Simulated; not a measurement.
Response to strain in NaI

Base system: NaI in the rock salt structure (space group Fm-3m, No. 225).

```
CELL_PARAMETERS angstrom
      0.00000     3.20105     3.20105
      3.20105     0.00000     3.20105
      3.20105     3.20105     0.00000
ATOMIC_POSITIONS crystal
  Na 0.00000 0.00000 0.00000
  I  0.50000 0.50000 0.50000
```

Cartesian axes are those of the cell as printed.

Strains are applied to the cell and any free atomic positions relax; under biaxial strain the out-of-plane vector relaxes too.

Level of theory: PBEsol, PAW, 420 eV (spin-orbit coupling left out).

Candidates:
(a) biaxial strain +2.50 %, plane normal [001], relaxed out of plane
(b) biaxial strain −3.00 %, plane normal [001], relaxed out of plane
(c) biaxial strain +2.00 %, plane normal [001], relaxed out of plane
(d) biaxial strain −1.50 %, plane normal [001], relaxed out of plane

Base values:

| Item | Value |
|---|---|
| Band gap | 3.60 eV |

**Question.** Order them by band gap, highest first.

**Answer.** (b) biaxial strain −3.00 %, plane normal [001], relaxed out of plane (3.70 eV), (d) biaxial strain −1.50 %, plane normal [001], relaxed out of plane (3.65 eV), (c) biaxial strain +2.00 %, plane normal [001], relaxed out of plane (3.50 eV), (a) biaxial strain +2.50 %, plane normal [001], relaxed out of plane (3.48 eV)

Spin-orbit coupling, missing from the scalar runs, can matter with I. No phonon test of stability was made.
